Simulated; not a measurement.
Take MoSi2 (space group I4/mmm, No. 139) as the base.

```
MoSi2
1.0
   -1.60086     1.60086     3.90929
    1.60086    -1.60086     3.90929
    1.60086     1.60086    -3.90929
Mo Si
1 2
Cartesian
  0.00000   0.00000   0.00000
  0.00000   0.00000   2.62155
  0.00000   0.00000   5.19702
```

Cartesian axes are those of the cell as printed.

Level of theory: r2SCAN, spin-orbit coupling left out.

Base values:

- Pressure: 0.0 GPa
- Volume per atom: 13.36 Å³
- Band gap: zero

It is then changed as follows: biaxial strain +2.12 %, plane normal [001], relaxed out of plane (Cartesian); in-plane vectors clamped, the third vector and the atoms free.

Task: What does the calculation give for the energy relative to the base after the change?

Result: The energy grows by 18 meV/atom.

Task: What happens to the pressure?

Result: The pressure (mean of the normal stresses, compression positive) goes from zero to -6.5 GPa.

Task: Predict the new volume per atom.

Result: The volume per atom goes up by 0.48 Å³, from 13.36 Å³ to 13.84 Å³.

Task: Estimate the effect on the band gap.

Result: The band gap remains zero.

A case with no gap was solved on a k-mesh chosen for an insulator, which is coarse for it. Without a gap, meshes like the base's 14×14×14 leave anisotropic stresses uncertain by several tenths of a GPa, and small strain energies with them. No phonon test of stability was made. All final runs are without spin polarisation.
